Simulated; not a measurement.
MoS2 with two functionals, pressure −2 GPa

Consider MoS₂ in the 2H-MoS2 type structure (space group P6_3/mmc, No. 194; a = 3.149 Å, c = 12.090 Å; layered, stacked along the Cartesian z axis).

(Cell as relaxed with PBE-D3(BJ).)

Levels (PAW): PBE-D3(BJ) (420 eV, no spin-orbit coupling); PBEsol-D3(BJ) (420 eV, no spin-orbit coupling).

Each level relaxes its own structure.

| base | PBE-D3(BJ) | PBEsol-D3(BJ) |
|---|---|---|
| volume per atom | 17.31 Å³ | 16.34 Å³ |
| lattice parameter a | 3.149 Å | 3.109 Å |
| band gap | 0.78 eV | 0.52 eV |

Perturbation: hydrostatic tension (pressure −2 GPa).

| quantity | PBE-D3(BJ) | PBEsol-D3(BJ) |
|---|---|---|
| c/a ratio | 4.013 | 3.836 |
| valence-band top at Γ (three highest levels, from the VBM) | 0.00, -1.00, -1.33 eV | 0.00, -1.09, -1.42 eV |
| band gap | 1.04 eV | 0.69 eV |
| hole mass | 0.88 mₑ along c, 0.84 mₑ across (at Γ) | 1.0 mₑ along c, 0.60 mₑ across (at Γ) |
| lattice parameter a | 3.170 Å | 3.127 Å |

PBE-D3(BJ)'s c/a ratio lies 0.177 above PBEsol-D3(BJ)'s; PBE-D3(BJ)'s band gap lies 0.35 eV above PBEsol-D3(BJ)'s; PBE-D3(BJ)'s lattice parameter a lies 0.043 Å above PBEsol-D3(BJ)'s (1.4 %). Neither level is exact; PBEsol-D3(BJ) is the comparison here, not a measurement.

Load acts through the strain it causes; cell and atoms are relaxed under it. Masses are band curvatures over ±0.01 Å⁻¹ around the edge. No phonon test of stability was made.
